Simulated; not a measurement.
The parent structure is TiS₂ in the CdI2 type structure (space group P-3m1, No. 164; a = 3.361 Å, c = 5.522 Å; layered, stacked along the Cartesian z axis).

Calculations: PBE-D3(BJ), no SOC.

For the base:

| Quantity | Value |
|---|---|
| Shortest interatomic distance | 2.409 Å |

Perturbation: the layers are restacked (two layers a cell, second shifted by a/√3 one way, start P-3m1; a/√3 is a third of the long diagonal of a hexagonal layer's cell, and shifts in brackets are in units of the in-plane vectors) and relaxed.

Starting cell:

```yaml
crystal:
  lattice:
    - [-1.68031, -2.91039, 0.00000]
    - [-1.68031, 2.91039, 0.00000]
    - [0.00000, 0.00000, -11.04488]
  atoms:
    - { symbol: S, position: [0.66667, 0.33333, 0.00000] }
    - { symbol: Ti, position: [0.00000, 0.00000, 0.87072] }
    - { symbol: S, position: [0.33333, 0.66667, 0.74143] }
    - { symbol: S, position: [0.00000, 0.00000, 0.50000] }
    - { symbol: Ti, position: [0.33333, 0.66667, 0.37072] }
    - { symbol: S, position: [0.66667, 0.33333, 0.24143] }
```

Question: How does this affect the energy relative to the base?

Answer: The energy goes up by 0.03 eV/atom (to 0.01 eV only: unlike meshes or grids).

Question: Estimate the effect on the shortest interatomic distance.

Answer: The shortest interatomic distance stays 2.409 Å.

Whether these cells are dynamically stable was not tested. The base started in P3m1 and relaxed to P-3m1 at this level. The final runs are not spin-polarised.
